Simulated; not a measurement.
Take AlCo in the CsCl type structure (space group Pm-3m, No. 221; a = 2.8240 Å; weakly magnetic (sensitive to the mesh); relaxed with 0.1 eV smearing) as the base.

Structures relaxed with r2SCAN/PAW, no SOC, earlier PAW set.

Base:

Simulated powder pattern, Co Kα, λ = 1.79026 Å (kinematic, ideal powder, no thermal factors, no anomalous dispersion; the 10 strongest lines at most, above 2 %, up to 2θ = 90°):

```csv
2θ (°),I/Imax (%),hkl
36.96,22,(100)
53.26,100,(110)
66.60,4.9,(111)
78.68,15,(200)
```

Modification: an isotropic linear strain of −0.98 %; the atoms relax in the strained cell.

**Question.** Predict the new powder pattern.

**Answer.** 
Simulated powder pattern, Co Kα, λ = 1.79026 Å (kinematic, ideal powder, no thermal factors, no anomalous dispersion; the 10 strongest lines at most, above 2 %, up to 2θ = 90°):

```
2θ (°)  d (Å)  I/Imax (%)    hkl
------  -----  ----------  -----
37.34   2.796          23  (100)
53.83   1.977         100  (110)
67.34   1.614         4.9  (111)
79.62   1.398          15  (200)
```

The indices refer to the base's conventional cell; one index is shown for lines that coincide.

The magnetic state is the one reached from the starting moments; the real material's order can differ, and small cells can't hold many antiferromagnetic ones. No phonon test of stability was made. Seeded moments were not kept for isotropic strain −0.98 %.
